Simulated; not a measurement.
# Sc on the 1x1 (0001) surface of hexagonal WC (cut with top plane W), one in a 2x2 cell, started at the site 'over C at depth 1.4 Å'

Host crystal: hexagonal WC, a metal or without a clear band gap (PBE).

Calculation: PBE (plane waves to 420 eV, PAW).

Model: 29-atom slab, 8.4 Å thick at the start under the adsorbate (thin: gaps and levels are the slab's own), 6x6x1 mesh, Fermi-Dirac 0.1 eV, dipole correction, 12 atoms held, the rest relaxed; held to the start's symmetry, so lower structures may exist; no spin, no spin-orbit, no U, no dispersion correction. At the end it is bonded to 3 W. In PBE this state lies 0.10 eV over the lowest of the starts that converged ('hollow W-W-W').

adsorption energy against an atom of hcp Sc: 0.39 eV
work function of the top face: 2.15 eV
change of the work function: -2.74 eV
change of the step from the bottom to the top vacuum level, against the clean slab: -2.75 eV
energy released by relaxation: 1.28 eV
height of the binding atom over the mean of the host atoms within 0.3 Å of the top one: 2.223 Å
nearest host atoms of the binding atom: W at 2.81 Å, W at 2.81 Å, W at 2.81 Å
largest move of a host atom: 0.03 Å
cost: around 5 core-minutes (rough)

A negative adsorption energy means that the adsorbate is more stable on the surface than in its reference.
